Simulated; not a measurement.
**Pressure series in YB2C2**

The parent structure is YB2C2 (space group P4_2/mmc, No. 131; a = 3.7806 Å, c = 7.0684 Å; a cell from a computed database, its experimental status unchecked).

Cell and atoms are relaxed at each pressure.

Calculations: DFT with PBEsol, PAW potentials and a 420 eV plane-wave cutoff, without spin-orbit coupling.

```
pressure (GPa)  volume per atom (Å³/atom)
--------------  -------------------------
-2                                 10.237
-1                                 10.169
0                                  10.103
0.3                                10.084
0.7                                10.058
3                                   9.916
5                                       ?
7.5                                 9.665
10                                  9.537
```

Problem. Fit the third-order Birch–Murnaghan form P(V) = (3B₀/2)[(V₀/V)^(7/3) − (V₀/V)^(5/3)]·[1 + (3/4)(B₀′ − 4)((V₀/V)^(2/3) − 1)] (squares taken in P) to the rows shown and predict the withheld row.

Solution. Least squares on the printed values gives V₀ = 10.103 Å³/atom, B₀ = 155 GPa, B₀′ = 3.8; this predicts 9.801 Å³/atom, and the run gives 9.801 Å³/atom, in agreement.

Load acts through the strain it causes; cell and atoms are relaxed under it. No phonon test of stability was made. No other phases were tried under pressure. All final runs are without spin polarisation.
